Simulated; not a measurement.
## Short convergence ladders for a (001) slab of MoIr (cut from a parent of space group no. 51; 8 atoms in the cell)

```xyz
8
Lattice="4.4592 0.0000 0.0000 0.0000 2.7692 0.0000 0.0000 0.0000 22.0181" Properties=species:S:1:pos:R:3 pbc="T T T"
Mo     1.1148     0.0000    10.1826
Mo     3.3444     0.0000     7.0000
Ir     1.1148     1.3846     7.7409
Ir     3.3444     1.3846     9.4417
Mo     1.1148     0.0000    15.0181
Mo     3.3444     0.0000    11.8355
Ir     1.1148     1.3846    12.5764
Ir     3.3444     1.3846    14.2772
```

Base method: PBEsol, default PAW files made with PBE (plane waves).

Base settings: basis.ecutwfc = 420 eV; kpoints.mp_grid.grid = 4 7 1; hamiltonian.xc = pbesol; hamiltonian.pseudopotentials = {kind: paw} (the program's default PAW files); scf.occupations.method = fermi_dirac; scf.occupations.width = 0.1 eV.

The count of work is k-points × plane waves × bands × iterations; it is no time. 

**The vacuum**

The mesh stays at the base's, so the ladder's end is converged at best in this setting alone.

Only quantities that move along the ladder and can be compared are tabulated.

| vacuum between outermost atoms (Å) | free energy less the last step's (meV/atom) | largest difference of a force vector from the last step's (eV/Å) | count of work / last |
|---|---|---|---|
| 3.0 | -187.91 | 1.518 | 0.22 |
| 4.0 | -51.65 | 0.657 | 0.28 |
| 5.0 | -9.49 | 0.205 | 0.34 |
| 6.0 | -0.55 | 0.037 | 0.33 |
| 7.0 | 0.21 | 0.004 | 0.40 |
| 8.0 | 0.11 | 0.001 | 0.42 |
| 10.0 | 0.01 | 0.000 | 0.47 |
| 12.0 | 0.00 | 0.000 | 0.53 |
| 14.0 | 0.00 | 0.000 | 0.58 |
| 17.0 | 0.00 | 0.000 | 0.66 |
| 20.0 | 0.00 | 0.000 | 0.74 |
| 25.0 | 0.00 | 0.000 | 0.87 |
| 30.0 | 0.00 | 0.000 | 1.0 |

Smallest vacuum between outermost atoms (Å) that holds the forces within 0.02 eV/Å of the last step, with all finer ones: 7.0, at 0.40 of the last step's count of work; the step before is off by 0.037 eV/Å.

Smallest vacuum between outermost atoms (Å) that holds the free energy within 2 meV/atom of the last step, with all finer ones: 6.0, at 0.33 of the last step's count of work; the step before is off by 9.5 meV/atom.

**The plane-wave cutoff**

The mesh stays at the base's, so the ladder's end is converged at best in this setting alone.

Only quantities that move along the ladder and can be compared are tabulated.

| basis.ecutwfc | free energy less the last step's (meV/atom) | largest difference of a force vector from the last step's (eV/Å) | count of work / last |
|---|---|---|---|
| 210 eV | 5010.47 | 0.816 | 0.14 |
| 250 eV | 1059.04 | 0.224 | 0.16 |
| 295 eV | 148.67 | 0.041 | 0.20 |
| 355 eV | 6.39 | 0.001 | 0.27 |
| 420 eV | 1.64 | 0.001 | 0.35 |
| 505 eV | 0.39 | 0.000 | 0.46 |
| 630 eV | 0.10 | 0.000 | 0.65 |
| 840 eV | 0.00 | 0.000 | 1.0 |

Coarsest basis.ecutwfc that holds the free energy within 5 meV/atom of the last step, with all finer ones: 420 eV, at 0.35 of the last step's count of work; the step before is off by 6.4 meV/atom.

Coarsest basis.ecutwfc that holds the forces within 0.01 eV/Å of the last step, with all finer ones: 355 eV, at 0.27 of the last step's count of work; the step before is off by 0.041 eV/Å.

On the base run: the starting cell comes from a database of computed structures (which also holds hypothetical and non-ambient phases and stackings), without a prior relaxation at this level. The slab is cut from that crystal, and its faces are unrelaxed. Its lattice was rescaled by up to half a per cent. Spin polarisation is off. In the base run, forces exceed 1 eV/Å. Without a gap this mesh is coarse (it stands for a supercell whose shortest in-plane vector is 18 Å).

Keys are those of the program.
